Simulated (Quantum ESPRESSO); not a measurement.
Quantum ESPRESSO 7.5, DFT, PBE, plane waves, PseudoDojo 0.5 standard norm-conserving PBE (local tails restored to the Coulomb form): unreconstructed Si(100) slab of 9 layers, 1x1, atoms displaced (Si9), unrelaxed, 9 atoms. Basis and mesh were picked for this test and aren't claimed converged.

- cell: 3.84, 3.84, 26.86 Å; 90, 90, 90°
- distance to the nearest atom: 1.96 to 2.39 Å
- task: scf
- k mesh: 5×5×1
- ecutwfc: 36 Ry
- ecutrho: 144 Ry
- occupations: smearing
- smearing: mv
- degauss: 0.02 Ry
- conv_thr: 9e-09 Ry
- tprnfor: true
- tstress: false
- k-point pools (-nk): 8
- diagonalization: david (default)
- k-points computed: 13
- bands: 22
- electrons: 36
- G-vectors of the density: 77929
- FFT grid: 27×27×200

Settings of this run: mixing_mode = local-TF, mixing_beta = 0.1, mixing_ndim = 8; 8 ranks.

```tsv
SCF iteration	band solver's avg # of iterations (first pass)	estimated scf accuracy (Ry)
1	3.6	0.36595112
2	1.0	0.33160682
3	1.8	0.05620433
4	2.8	0.06860890
5	1.0	0.02496516
6	3.7	0.00568008
7	6.7	0.00503990
8	2.0	0.00181489
9	2.6	0.00207891
10	1.0	0.00152479
11	2.0	0.00073134
12	3.4	0.00057265
13	2.3	0.00010634
14	3.5	0.00010029
15	1.0	0.00008587
16	2.0	0.00002857
17	2.0	0.00000879
18	1.0	0.00000736
19	1.8	0.00000338
20	2.0	0.00000232
21	1.8	0.00000033
22	4.2	0.00000016
23	2.0	0.00000010
24	1.9	0.00000003
25	3.3	0.00000001
26	1.6	0.00000001
27	1.0	0.00000001
28	1.4	9.5E-09
29	2.1	7.2E-09
```

It converged after 29 SCF iterations.

Q: Which change of one setting makes this cycle converge in far fewer steps?

A: Several could match; the one computed here: mixing_beta = 0.7 (14 SCF iterations), all else kept. The other changes of this size gave: mixing_beta = 0.4 (17); mixing_beta = 0.2 (21); mixing_mode = plain (22); mixing_mode = TF (86). The first change moves the result by: energy equal as printed, forces (largest component) 0.16 meV/Å. Counts are of single runs.
